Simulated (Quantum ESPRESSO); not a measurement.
A self-consistent single point of BaZrO₃ (Pm-3m, 5 atoms in the cell) with Quantum ESPRESSO

Method: PBEsol, GBRV 1.5 ultrasoft (PBESOL) pseudopotentials (plane waves; Quantum ESPRESSO).

Input as run:

```fortran
&CONTROL
   calculation = 'scf',
   prefix = 'scf',
   outdir = './out',
   pseudo_dir = './',
   tprnfor = .true.,
   tstress = .true.,
/
&SYSTEM
   ibrav = 1,
   celldm(1) = 7.97936856,
   nat = 5,
   ntyp = 3,
   ecutwfc = 40,
   ecutrho = 320,
   occupations = 'fixed',
   nbnd = 26,
/
&ELECTRONS
   conv_thr = 1.0d-10,
/
ATOMIC_SPECIES
Ba   137.3270  ba_pbesol_v1.uspp.F.UPF
Zr    91.2240  zr_pbesol_v1.uspp.F.UPF
O     15.9990  o_pbesol_v1.2.uspp.F.UPF
ATOMIC_POSITIONS {angstrom}
Ba    0.00000000    0.00000000    0.00000000
Zr    2.11125000    2.11125000    2.11125000
O     2.11125000    0.00000000    2.11125000
O     0.00000000    2.11125000    2.11125000
O     2.11125000    2.11125000    0.00000000
K_POINTS {automatic}
8 8 8  1 1 1
```

The program printed (abridged):

```
     G-vector sticks info
     --------------------
     sticks:   dense  smooth     PW     G-vecs:    dense   smooth      PW
     Sum        1617     805    241                49173    17365    2897

     bravais-lattice index     =            1
     lattice parameter (alat)  =       7.9794  a.u.
     unit-cell volume          =     508.0490 (a.u.)^3
     number of atoms/cell      =            5
     number of atomic types    =            3
     number of electrons       =        40.00
     number of Kohn-Sham states=           26
     kinetic-energy cutoff     =      40.0000  Ry
     charge density cutoff     =     320.0000  Ry
     scf convergence threshold =      1.0E-10
     mixing beta               =       0.7000
     number of iterations used =            8  plain     mixing
     Exchange-correlation= SLA  PW   PSX  PSC
                           (   1   4  10   8   0   0   0)

     crystal axes: (cart. coord. in units of alat)
               a(1) = (   1.000000   0.000000   0.000000 )
               a(2) = (   0.000000   1.000000   0.000000 )
               a(3) = (   0.000000   0.000000   1.000000 )

     reciprocal axes: (cart. coord. in units 2 pi/alat)
               b(1) = (  1.000000  0.000000  0.000000 )
               b(2) = (  0.000000  1.000000  0.000000 )
               b(3) = (  0.000000  0.000000  1.000000 )

     ./ba_pbesol_v1.uspp.F.UPF
     Pseudo is Ultrasoft + core correction, Zval = 10.0
     Using radial grid of  907 points,  7 beta functions with:
     Q(r) pseudized with  6 coefficients,  rinner =    1.700   1.700   1.700
                                                       1.700   1.700   1.700
                                                       1.700

     ./zr_pbesol_v1.uspp.F.UPF
     Pseudo is Ultrasoft + core correction, Zval = 12.0
     Using radial grid of  887 points,  6 beta functions with:
     Q(r) pseudized with  6 coefficients,  rinner =    1.200   1.200   1.200
                                                       1.200   1.200

     ./o_pbesol_v1.2.uspp.F.UPF
     Pseudo is Ultrasoft + core correction, Zval =  6.0
     Using radial grid of  737 points,  5 beta functions with:
     Q(r) pseudized with  8 coefficients,  rinner =    0.900   0.900   0.900
                                                       0.900   0.900

     atomic species   valence    mass     pseudopotential
     Ba               10.00   137.32700     Ba( 1.00)
     Zr               12.00    91.22400     Zr( 1.00)
     O                 6.00    15.99900     O ( 1.00)

     48 Sym. Ops., with inversion, found

   Cartesian axes

     site n.     atom                  positions (alat units)
         1        Ba     tau(   1) = (   0.0000000   0.0000000   0.0000000  )
         2        Zr     tau(   2) = (   0.5000000   0.5000000   0.5000000  )
         3        O      tau(   3) = (   0.5000000   0.0000000   0.5000000  )
         4        O      tau(   4) = (   0.0000000   0.5000000   0.5000000  )
         5        O      tau(   5) = (   0.5000000   0.5000000   0.0000000  )

     number of k points=    20
                       cart. coord. in units 2pi/alat
        k(    1) = (   0.0625000   0.0625000   0.0625000), wk =   0.0312500
        k(    2) = (   0.0625000   0.0625000   0.1875000), wk =   0.0937500
        k(    3) = (   0.0625000   0.0625000   0.3125000), wk =   0.0937500
   [... 17 lines left out ...]

     Dense  grid:    49173 G-vectors     FFT dimensions: (  45,  45,  45)

     Smooth grid:    17365 G-vectors     FFT dimensions: (  36,  36,  36)

     Initial potential from superposition of free atoms

     starting charge      39.9842, renormalised to      40.0000

     negative rho (up, down):  1.575E-01 0.000E+00

     Self-consistent Calculation

     iteration #  1     ecut=    40.00 Ry     beta= 0.70
     Davidson diagonalization with overlap
     ethr =  1.00E-02,  avg # of iterations =  2.0

     negative rho (up, down):  1.564E-01 0.000E+00

     total energy              =    -266.00911808 Ry
     estimated scf accuracy    <       1.48126951 Ry

     iteration #  2     ecut=    40.00 Ry     beta= 0.70
     Davidson diagonalization with overlap
     ethr =  3.70E-03,  avg # of iterations =  4.2

     negative rho (up, down):  1.547E-01 0.000E+00

     total energy              =    -265.89299582 Ry
     estimated scf accuracy    <       4.53184506 Ry

     iteration #  3     ecut=    40.00 Ry     beta= 0.70
     Davidson diagonalization with overlap
     ethr =  3.70E-03,  avg # of iterations =  3.0

     negative rho (up, down):  1.547E-01 0.000E+00

     total energy              =    -266.77891122 Ry
     estimated scf accuracy    <       0.03809044 Ry

   [... 7 blocks of this kind left out ...]

     iteration # 11     ecut=    40.00 Ry     beta= 0.70
     Davidson diagonalization with overlap
     ethr =  1.06E-10,  avg # of iterations =  2.0

     negative rho (up, down):  1.560E-01 0.000E+00

     total energy              =    -266.78363854 Ry
     estimated scf accuracy    <          1.8E-09 Ry

     iteration # 12     ecut=    40.00 Ry     beta= 0.70
     Davidson diagonalization with overlap
     ethr =  4.51E-12,  avg # of iterations =  3.4

     negative rho (up, down):  1.560E-01 0.000E+00

     End of self-consistent calculation

          k = 0.0625 0.0625 0.0625 (  2139 PWs)   bands (ev):

   -37.5084 -15.7687 -15.6969 -15.6969 -15.6250  -6.6807  -6.3663  -6.3663
    -0.8393  -0.8393  -0.7988   7.8481   7.9674   7.9674   8.3496   8.3496
     8.5516   9.0598   9.1544   9.1544  12.7706  12.7925  12.7925  14.2876
    14.2876  15.3503

          k = 0.0625 0.0625 0.1875 (  2166 PWs)   bands (ev):

   -37.5077 -15.8488 -15.7043 -15.6951 -15.5825  -6.6786  -6.3593  -6.1808
    -0.8354  -0.8258  -0.7420   7.4091   7.7897   7.8867   8.0164   8.0927
     8.4868   8.5600   9.0402   9.0632  12.8712  13.3601  13.3822  14.7403
    14.7562  15.9145

   [... 18 blocks of this kind left out ...]

     highest occupied, lowest unoccupied level (ev):     9.4523   12.7706

!    total energy              =    -266.78363854 Ry
     estimated scf accuracy    <          3.8E-12 Ry

     The total energy is the sum of the following terms:
     one-electron contribution =     -53.33710156 Ry
     hartree contribution      =      50.17706448 Ry
     xc contribution           =     -67.09570684 Ry
     ewald contribution        =    -196.52789462 Ry

     convergence has been achieved in  12 iterations

     negative rho (up, down):  1.560E-01 0.000E+00

     Forces acting on atoms (cartesian axes, Ry/au):

     atom    1 type  1   force =     0.00000000    0.00000000    0.00000000
   [... zero for the other atoms too ...]

     Total force =     0.000000     Total SCF correction =     0.000000

     negative rho (up, down):  1.560E-01 0.000E+00
          total   stress  (Ry/bohr**3)                   (kbar)     P=      -41.17
  -0.00027986   0.00000000   0.00000000          -41.17        0.00        0.00
   0.00000000  -0.00027986   0.00000000            0.00      -41.17        0.00
   0.00000000   0.00000000  -0.00027986            0.00        0.00      -41.17

   JOB DONE.
```

The run converged in 12 iterations.

The starting cell comes from a database of computed structures (which also holds hypothetical and non-ambient phases and stackings), without a prior relaxation at this level. Its lattice was rescaled by a random factor within 2.5 % of one. With a pressure of about -4 GPa the cell is away from its equilibrium volume at this level. The shifted mesh does not hold Γ, so a gap read on it misses any band edge there.

Cost on one core of a shared machine: roughly 50 s.
